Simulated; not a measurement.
The reference is BeSe in the zinc blende structure (space group F-43m, No. 216; a = 5.1289 Å).

It is then changed as follows: a hydrostatic pressure of 3 GPa.

Levels (PAW): PBEsol (420 eV, without spin-orbit coupling); r2SCAN (500 eV, no SOC).

The geometry is relaxed with PBEsol.

```
Property                                        Result
--------------------------  --------------------------
PBEsol band gap                                2.39 eV
PBEsol smallest direct gap                     4.55 eV
PBEsol gap character                   indirect, Γ → X
PBEsol hole mass            0.24, 0.44, 0.44 mₑ (at Γ)
```

**Question.** How does going to r2SCAN change the band gap, smallest direct gap, gap character and hole mass?

**Answer.** The band gap grows by 0.618 eV to 3.00 eV; the smallest direct gap grows by 0.91 eV to 5.46 eV; the gap character stays indirect, Γ → X; the hole mass (degenerate bands, along [100]) goes from 0.24, 0.44, 0.44 mₑ (at Γ) to 0.25, 0.45, 0.45 mₑ (at Γ).

Single points use the geometry relaxed with PBEsol. Their cutoffs differ, which shifts pressures a little. Load acts through the strain it causes; cell and atoms are relaxed under it. Effective masses come from finite differences of ±0.01 Å⁻¹. Whether these cells are dynamically stable was not tested.
